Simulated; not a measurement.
Start from NbH2 in the CdI2 type structure (space group P-3m1, No. 164; a = 3.006 Å, c = 3.299 Å; relaxed with 0.1 eV smearing). Axes: x lies along a and z along c of the hexagonal cell.

All numbers come from PBE-D3(BJ), PAW, 420 eV (no spin-orbit coupling).

One change was made to it. In runs with biaxial strain, the cell was free to relax along the plane normal; with a full strain tensor, the whole cell was held fixed. The atoms were relaxed in both cases. Results:

The space group stays P-3m1 (No. 164); the volume per atom falls by 0.09 Å³ to 8.51 Å³.

Question: Which change produced these results?
(A) biaxial strain +0.61 %, plane normal [001]
(B) biaxial strain −2.77 %, plane normal [001]
(C) strain tensor (xx, yy, zz, yz, xz, xy) = (+0.19, −1.81, −1.14, −1.64, −0.56, +0.78) %
(D) biaxial strain −0.92 %, plane normal [001]

Answer: D, biaxial strain −0.92 %, plane normal [001]. For comparison, the volume per atom in the other runs: biaxial strain +0.61 %, plane normal [001] gives 8.66 Å³; biaxial strain −2.77 %, plane normal [001] gives 8.33 Å³; strain tensor (xx, yy, zz, yz, xz, xy) = (+0.19, −1.81, −1.14, −1.64, −0.56, +0.78) % gives 8.36 Å³.

No symmetry-breaking start was tried, so stability is untested. NbH2 in this structure type is a model phase that may not exist.
